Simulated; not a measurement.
Results of LDA (plane waves, PAW) for chalcopyrite LiInTe₂.

Run with plane-wave cutoff 520 eV, 8×8×8 k mesh, Fermi–Dirac smearing 0.01 eV, scalar-relativistic PAW data made under PBE.

On both sides of the equilibrium volume: at 30.440 Å³/atom the pressure is 0.61 GPa and the direct gap at Γ 1.526 eV; at 31.683 Å³/atom they are -0.55 GPa and 1.439 eV. The fitted bulk modulus is 28.6 GPa.

**Question.** Work out the volume deformation potential of this gap and its pressure coefficient, in two ways.

**Answer.** a_V = dE_g/d ln V = (1.439 − 1.526)/ln(31.683/30.440) = -2.17 eV. Since dP = −B d ln V, dE_g/dP = −a_V/B = 76 meV/GPa. Straight from the pressures: (1.526 − 1.439)/(0.61 − (-0.55)) = 75 meV/GPa. At this level and over this range the gap at Γ widens under pressure.

Spin–orbit coupling is not included; with these elements it can move the gap by several tenths of an eV or more.

Note: the bulk modulus comes from volumes at which shape and atoms were relaxed.
